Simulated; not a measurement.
Seebeck coefficient (μV/K, mean over directions) of p-type AlAs (F-43m) against carrier density, r2SCAN with spin-orbit coupling, rigid bands. Computed gap 1.72 eV; densities at which minority carriers matter at this gap, or further valleys turn the trend, are left out. Conductivity mass 0.59 mₑ (harmonic mean over directions), N_v = 2.4e19 cm⁻³ at 300 K.

```
hole density  300 K  500 K
------------  -----  -----
1e16 cm⁻³       895    981
1e17 cm⁻³       696    782
1e18 cm⁻³       498    584
3e18 cm⁻³       404    490
1e19 cm⁻³       304    387
3e19 cm⁻³       ___    297
1e20 cm⁻³       ___    206
3e20 cm⁻³        88    ___
1e21 cm⁻³        51     83
```

Q: Some entries are withheld; supply them.

A: 
- 3e19 cm⁻³, 300 K: 218
- 1e20 cm⁻³, 300 K: 139
- 3e20 cm⁻³, 500 K: 138

Rigid bands with a gap fixed in temperature, one relaxation time for all states, no polarons or phonon drag, and whether or not such doping can be reached.
